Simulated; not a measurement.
We consider As (Pm-3m, No. 221; start mp-10; another form than the element's usual one), described by PBEsol (plane waves, PAW).

The input as run:

Input:
```yaml
crystal:
  lattice:
    - [2.7072104113, 0.0, 0.0]
    - [0.0, 2.7072104113, 0.0]
    - [0.0, 0.0, 2.7072104113]
  atoms:
    - { symbol: As, position: [0.5, 0.5, 0.5] }
basis:
  ecutwfc: 520
  ecutrho_ratio: 4
  xc_grid: 2
kpoints:
  mp_grid: { grid: [20, 20, 20] }
hamiltonian:
  xc: pbesol
  dispersion: none
  pseudopotentials: { kind: paw }
scf:
  occupations: { method: fermi_dirac, width: 0.05 }
output:
  forces: false
  stress: true
  eigenvalues: true
relax:
  f_tol: 0.004
  escape_saddle: false
  max_steps: 80
```

The run printed, among other lines:

```
WARN output.stress: scf.convergence.dr2_threshold = 1e-7 eV (the SCF's general default) is looser than the 1e-10 eV advised for a printed stress (1e-10 eV for …
Relaxation: its limit of steps is 80 (relax.max_steps)
Crystal: 1 atoms, lattice volume = 19.841 Å³
Basis set: ecut = 520 eV, 515 PW (Γ), exchange–correlation on 48×48×48 points (8 copies of the dense FFT grid, shifted against one another)
Bands: 12, of which v1, the nominal top of the filled ones, is band 8 counted from 1 (7 counted from 0)
Symmetry: 48 space group operations
Space group: Pm-3m (ITA 221), of the structure as read, at distance tolerance 2.7e-5 Å
k-points: 286 of 8000
Functional: x = pbesol(κ = 0.804, μ = 0.12345679012345678), c = pbesol(β = 0.046)
SCF iter   1: F=—  HF=-4812.947445 eV  |F-HF|=—  |Δ(HF+E_count)|=         —  Δρ=9.89e-4  dr2=6.79e-5
SCF iter   2: F=—  HF=-4812.947101 eV  |F-HF|=—  |Δ(HF+E_count)|=   3.44e-4  Δρ=5.54e-4  dr2=2.97e-5
  ...
SCF iter   5: F=-4812.947135 eV  HF=-4812.947135 eV  |F-HF|=3.21e-9  |Δ(HF+E_count)|=   2.74e-8  Δρ=5.00e-6  dr2=4.71e-9
SCF iter   6: F=-4812.947135 eV  HF=-4812.947135 eV  |F-HF|=3.64e-12  |Δ(HF+E_count)|=   1.26e-9  Δρ=4.42e-7  dr2=2.38e-11
SCF 1 converged in 6 iterations: F = -4812.947135 eV  dr2 = 2.38e-11
relax step   1: F+E_penalty+E_count = -4812.94713526 eV  Δ(F+E_penalty+E_count) = +0.000e0 eV  max|allowed force component| = 0.000e0 eV/Å  Δτ_max = 0.0000 Å  (6 SCF iters, accepted)
SCF converged after 6 iterations
Free energy (F): -4812.947135 eV
Internal energy: -4812.943476 eV  (E = F + TS)
E sigma→0 (E₀):  -4812.945305 eV
Fermi energy:    11.556935 eV
--- Forces (eV/Å), atoms counted from 1 ---
  atom   1  As     0.00000000    -0.00000000     0.00000000
--- Stress (GPa, compression-positive) ---
       -1.662887       0.000000       0.000000
        0.000000      -1.662887       0.000000
        0.000000       0.000000      -1.662887
  P = ⅓ Tr σ = -1.6629 GPa (-16.629 kbar)
```

The cell is one volume of an energy–volume scan, off the minimum.

The PAW data were made under PBE.

Note: the relaxation could not lower the start's symmetry, so the cell can be a saddle point above a distorted one.

Computing time: roughly 5 core-seconds.

A start named mp-… is a Materials Project structure, which can be a computed phase never made.
